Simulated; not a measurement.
The parent structure is Ir in the fcc (Cu type) structure (space group Fm-3m, No. 225; a = 3.871 Å; relaxed with 0.1 eV smearing). Axes: x, y, z lie along the cube axes.

The values are results of PBE, PAW, 420 eV (without spin-orbit coupling), earlier PAW set, not measurements.

The change: uniaxial stress, 8 GPa tension along x, with the cell and atoms free to relax against it.

Problem. How does this affect the energy relative to the base?

Solution. The energy goes up by 6.6 meV/atom.

Problem. Predict the new strain response.

Solution. The strain response (xx, yy, zz) is (+1.82, −0.49, −0.49) %.

Beyond what the load breaks, stability against distortions was not tested. The final runs are not spin-polarised.
